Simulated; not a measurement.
**GaCl₃ (within 0.1 Å of C2/m, No. 12; cell taken from a computed entry): band gap by level of theory**

No measured value is used here.

```tsv
level (code)	value (eV)
dielectric-dependent PBEsol hybrid	___
HSE06	5.69
PBE0	6.43
```

Task: What belongs in the gaps?

Result: 
- dielectric-dependent PBEsol hybrid, value (eV): 7.60

Computed values are for a static lattice. Spin–orbit coupling is included only where a level's name says +SOC; with heavier elements it mostly lowers gaps and can invert bands.  Values are at the PBEsol cell. The program's density-functional and Hartree–Fock values are scalar-relativistic unless marked +SOC, with PAW data made under PBE.
